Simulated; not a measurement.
zinc blende ZnSe, (001) cell, strained to Ge -3.0% (held in plane at the lattice of Ge strained by -3 %): strain -2.43 and -2.43 % in plane, +2.70 % along the normal after relaxing.

```yaml
crystal:
  lattice:
    - [3.95532, 0.00000, 0.00000]
    - [0.00000, 3.95532, 0.00000]
    - [0.00000, 0.00000, 5.88770]
  atoms:
    - { symbol: Zn, position: [0.00000, 0.00000, 0.00000] }
    - { symbol: Se, position: [0.50000, 0.00000, 0.25000] }
    - { symbol: Zn, position: [0.50000, 0.50000, 0.50000] }
    - { symbol: Se, position: [0.00000, 0.50000, 0.75000] }
```

Values marked by level come from PBE (plane waves to 420 eV, PAW); r2SCAN (plane waves to 500 eV, PAW); PBE with spin-orbit coupling (plane waves to 420 eV, PAW); HSE06 (plane waves to 420 eV, PAW); HSE06 with spin-orbit coupling (plane waves to 420 eV, PAW). Geometries and values that name no level are of the first. Values not marked SOC have no spin–orbit coupling; PBE gaps are too small against experiment. Its k-point mesh 8×8×5, Fermi–Dirac width 0.01 eV. HSE06 ran on meshes of its own (5×5×4, 4×4×3); its edges and gaps are taken over the mesh and over extra points off it, mostly where PBE has its edges.

All levels ran on one geometry.

```
level       mesh  gap (eV)  valence edge over the mean potential (eV)  conduction edge (eV)
---------  -----  --------  -----------------------------------------  --------------------
PBE        8×8×5      1.16                                       1.62                  2.78
r2SCAN     8×8×5      1.73                                       1.31                  3.04
HSE06      5×5×4      2.28                                       0.99                  3.26
PBE+SOC    8×8×5      1.04                                       1.75                  2.79
HSE06+SOC  4×4×3      2.14                                       1.13                  3.27
```
